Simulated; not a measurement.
The reference is GaSe in the beta-GaS type structure (space group P6_3/mmc, No. 194; a = 3.769 Å, c = 15.960 Å; layered, stacked along the Cartesian z axis). Axes: x lies along a and z along c of the hexagonal cell.

(Cell as relaxed with PBE-D3(BJ).)

Levels (PAW): PBE-D3(BJ) (420 eV, without spin-orbit coupling); r2SCAN+rVV10 (500 eV, no SOC).

Each level relaxes its own structure.

```json
[
 {"base": "volume per atom", "PBE-D3(BJ)": "24.54 Å³", "r2SCAN+rVV10": "24.58 Å³"},
 {"base": "lattice parameter a", "PBE-D3(BJ)": "3.769 Å", "r2SCAN+rVV10": "3.754 Å"},
 {"base": "band gap", "PBE-D3(BJ)": "0.87 eV", "r2SCAN+rVV10": "1.47 eV"}
]
```

Modification: tensile biaxial strain of 4.43 % in the plane normal to [001], as in epitaxy on a mismatched substrate; the out-of-plane cell vector and the atoms relax.

```json
[
 {"quantity": "shortest interatomic distance", "PBE-D3(BJ)": "2.454 Å", "r2SCAN+rVV10": "…"},
 {"quantity": "pressure (mean of the normal stresses, compression positive)", "PBE-D3(BJ)": "-2.7 GPa", "r2SCAN+rVV10": "…"},
 {"quantity": "band gap", "PBE-D3(BJ)": "zero", "r2SCAN+rVV10": "…"}
]
```

Problem. What does r2SCAN+rVV10 give?

Solution. 
- shortest interatomic distance, r2SCAN+rVV10: 2.439 Å
- pressure (mean of the normal stresses, compression positive), r2SCAN+rVV10: -3.1 GPa
- band gap, r2SCAN+rVV10: 0.46 eV

PBE-D3(BJ)'s shortest interatomic distance lies 0.015 Å above r2SCAN+rVV10's (0.6 %); PBE-D3(BJ)'s pressure lies 0.4 GPa above r2SCAN+rVV10's; they disagree on the band gap. Neither level is exact; r2SCAN+rVV10 is the comparison here, not a measurement.

Stability against distortions was not tested. The final runs are not spin-polarised. Gaps under 0.05 eV, about the width of the smearing, are given as zero. A zero or small gap of GaSe under biaxial strain +4.43 %, plane normal [001], relaxed out of plane can be the functional's error rather than a property of the material.
